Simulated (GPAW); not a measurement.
Band structure of SiSe₂ (Ibam, 6 atoms in the cell).

```yaml
crystal:
  lattice:
    - [-3.35598, 4.74878, 2.95081]
    - [3.35598, -4.74878, 2.95081]
    - [3.35598, 4.74878, -2.95081]
  atoms:
    - { symbol: Si, position: [0.75000, 0.75000, 0.00000] }
    - { symbol: Si, position: [0.25000, 0.25000, 0.00000] }
    - { symbol: Se, position: [0.37364, 0.68927, 0.06291] }
    - { symbol: Se, position: [0.62636, 0.31073, 0.93709] }
    - { symbol: Se, position: [0.12636, 0.18927, 0.31563] }
    - { symbol: Se, position: [0.87364, 0.81073, 0.68437] }
```

Computed with PBE, GPAW PAW datasets PBE (gpaw-data 1.0.1) (plane waves; GPAW).

Settings: mode = pw; ecut = 600 eV; xc = PBE; kpts = 3 3 3; mesh shift (steps) = 0 0 0; occupations.name = fermi-dirac; occupations.width = 0 eV; nbands = -6; convergence.density = 1e-05 e/electron; convergence.energy = 1e-05 eV/electron; convergence.bands = -4; symmetry.symmorphic = false; symmetry.tolerance = 0.0005; maxiter = 120.

The starting cell comes from a database of computed structures (which also holds hypothetical and non-ambient phases and stackings), without a prior relaxation at this level. Its lattice was rescaled by a random factor within 2.5 % of one.

Problem. Predict the gap along the standard path and the places of the band edges.

Solution. The gap along the path is 1.94 eV, direct at Z to within 0.01 eV.

Levels in eV from the top of the valence band on the SCF mesh, bands 13 to 20:
| point | 13 | 14 | 15 | 16 | 17 | 18 | 19 | 20 |
|---|---|---|---|---|---|---|---|---|
| Γ | -1.41 | -0.78 | -0.54 | -0.40 | 2.94 | 3.26 | 3.46 | 5.04 |
| X | -1.55 | -0.96 | -0.92 | -0.38 | 2.18 | 2.54 | 3.67 | 4.06 |
| L | -1.41 | -1.03 | -0.88 | -0.34 | 2.39 | 2.60 | 3.82 | 4.04 |
| T | -0.77 | -0.77 | -0.75 | -0.75 | 2.52 | 2.52 | 4.03 | 4.03 |
| W | -0.85 | -0.85 | -0.72 | -0.72 | 2.61 | 2.61 | 3.77 | 3.77 |
| R | -1.10 | -1.10 | -0.58 | -0.58 | 2.60 | 2.60 | 4.20 | 4.20 |
| X1 | -1.55 | -0.96 | -0.92 | -0.38 | 2.18 | 2.54 | 3.67 | 4.06 |
| Z | -1.95 | -1.93 | -1.50 | 0.00 | 1.95 | 3.57 | 3.86 | 4.55 |
| Y | -1.85 | -1.79 | -1.18 | 0.01 | 2.22 | 3.46 | 4.14 | 4.59 |
| S | -1.73 | -1.37 | -0.77 | -0.07 | 2.87 | 3.87 | 3.88 | 4.38 |
